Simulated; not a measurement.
**PdIn: stress against strain**

PdIn (CsCl type, Pm-3m, 18.071 Å³/atom at rest) under an equal strain ε in the (001) plane with the normal axis free, as in a coherent film. PBE in a plane-wave DFT program (PAW, default set), 420 eV, 17×17×17 Γ-centred mesh, Fermi-Dirac smearing 0.10 eV; ions are relaxed within the symmetry of each cell. Stress is positive for a compressed cell.

Here s stands for strain and y for stress xx.

| strain (%) | stress xx (GPa) |
|---|---|
| -3.00 | ? |
| -1.50 | 0.99 |
| -1.00 | 0.64 |
| -0.50 | 0.31 |
| 0.00 | 0.00 |
| 0.50 | -0.33 |
| 1.00 | -0.69 |
| 1.50 | -1.10 |

The 7 complete rows are fitted with a straight line, y against s. Means: s 0, y -0.026. About the means, the sum of products is -4.7850 and the sum of squares of s is 7.0000; the slope is their ratio. Least squares gives y = -0.026 - 0.6836·s. Residuals (row less fit): -0.009, -0.018, -0.006, 0.026, 0.038, 0.020, -0.049; standard error 0.033 (degrees of freedom: 5). The slope gives the biaxial elastic modulus of this plane = 68 ± 1.2 GPa.

**Question.** Predict the withheld y at s = -3.00 from the fit, and compare with the calculation.

**Answer.** y = -0.026 - 0.6836 × (-3.0) = 2.025 GPa. The calculation gives 1.93 GPa, 0.095 GPa below the prediction (3.1 % of the range of y in the table). The row lies outside the fitted rows, so this is an extrapolation. From the scatter of the fitted rows alone, a prediction at this place has a standard error of 0.051 GPa, so the miss is 1.9 times that.

One order more doesn't follow all runs of the series either: the slope changes along it. In a metal these values are sensitive to mesh and smearing; energies are taken to zero smearing, stresses follow the free energy. Rows are the converged runs of the series near zero and its far end; series whose fitted rows scatter by over a few per cent of the range, as at a crossing or softening among them, aren't shown in this form. Most that stay on the fit to the last digits aren't either.
